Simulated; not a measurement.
Start from HgSe in the zinc blende structure (space group F-43m, No. 216; a = 6.260 Å). Axes: x, y, z lie along the cube axes.

The values are results of Kohn–Sham DFT with the PBE functional, run with PAW and 420 eV plane waves, no spin-orbit coupling, not measurements.

Perturbation: biaxial strain +3.00 %, plane normal [001], relaxed out of plane (Cartesian); in-plane vectors clamped, the third vector and the atoms free.

Predict the new energy relative to the base and valley order.

The energy rises by 5.9 meV/atom; the valley order (the lowest conduction-band minima on the path, energy above the VBM, named in the base's zone) comes out as a point along [1-10], about 0.1 Å⁻¹ from Γ 0.02 eV; a point along [100], about 0.1 Å⁻¹ from Γ 0.02 eV; L along [1-1-1] 1.00 eV.

Spin-orbit coupling, missing from the scalar runs, can matter with Hg. No phonon test of stability was made. The final runs are not spin-polarised.
